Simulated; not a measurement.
The reference is VN in the rock salt structure (space group Fm-3m, No. 225; a = 4.118 Å; relaxed with 0.1 eV smearing).

(Cell as relaxed with PBE.)

Levels (PAW, earlier PAW set): PBE (420 eV, without spin-orbit coupling); r2SCAN (500 eV, without spin-orbit coupling).

Each level relaxes its own structure.

```
base                        PBE      r2SCAN
-------------------  ----------  ----------
volume per atom         8.73 Å³     8.74 Å³
lattice parameter a  7.782 bohr  7.784 bohr
band gap                   zero        zero
largest site moment     0.00 μB     0.67 μB
```

It is then changed as follows: an isotropic linear strain of −1.30 %, atoms relaxed at fixed cell.

```csv
quantity,PBE,r2SCAN
energy relative to the base (free energy F),+14 meV/atom,+8.3 meV/atom
pressure,13.4 GPa,9.7 GPa
band gap,zero,zero
```

PBE's energy relative to the base lies 5.3 meV/atom above r2SCAN's; PBE's pressure lies 3.7 GPa above r2SCAN's; the two agree on the band gap. Neither level is exact; r2SCAN is the comparison here, not a measurement.

The magnetic state is the one reached from the starting moments; the real material's order can differ, and small cells can't hold many antiferromagnetic ones. Stability against distortions was not tested. Under PBE the starting moment on V was lost on relaxation, and both PBE runs are non-magnetic. Under r2SCAN the base is ferromagnetic, whereas real VN is a non-magnetic metal, so the differences in energy and pressure include the effect of r2SCAN's magnetism. The r2SCAN base is also sensitive to smearing and k-mesh: with 0.05 eV smearing and a 19×19×19 mesh it relaxes to 8.65 Å³ per atom, against 8.74 Å³ here with 0.1 eV and 24×24×24, so its close match with PBE's volume and the size of the pressure difference depend on these settings. Spin-polarised in the final run: r2SCAN isotropic strain −1.30 % and r2SCAN base; the other runs are not.
